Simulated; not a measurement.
**A computed series for Re: thickness series**

The parent structure is Re in the hcp (Mg type) structure (space group P6_3/mmc, No. 194; a = 2.775 Å, c = 4.483 Å). Axes: x lies along a and z along c of the hexagonal cell.

Free-standing slabs (1 atom(s) a layer) normal to the z axis with 15 Å of vacuum; in-plane cell held at bulk.

Computed with Kohn–Sham DFT with the PBE functional, run with PAW and 420 eV plane waves, no spin-orbit coupling, earlier PAW set.

Notes on the quantities. excess energy per area of both faces: slab less bulk energy over the cell's area: twice a surface energy; uncertain by up to 0.2 J/m²; layer's space group: with vacuum.

```tsv
variant	thickness between the outermost nuclei	excess energy per area of both faces	layer's space group
1 layer	–	–	P6/mmm (No. 191)
2 layers	2.04 Å	5.20 J/m²	P-3m1 (No. 164)
3 layers	4.34 Å	5.7 J/m²	P-6m2 (No. 187)
4 layers	6.54 Å	5.2 J/m²	P-3m1 (No. 164)
5 layers	8.81 Å	5.4 J/m²	P-6m2 (No. 187)
6 layers	11.03 Å	5.3 J/m²	P-3m1 (No. 164)
7 layers	13.29 Å	5.4 J/m²	P-6m2 (No. 187)
```

The excess energy carries the mismatch between the slab's and the bulk's meshes. Whether these cells are dynamically stable was not tested. The final runs are not spin-polarised.
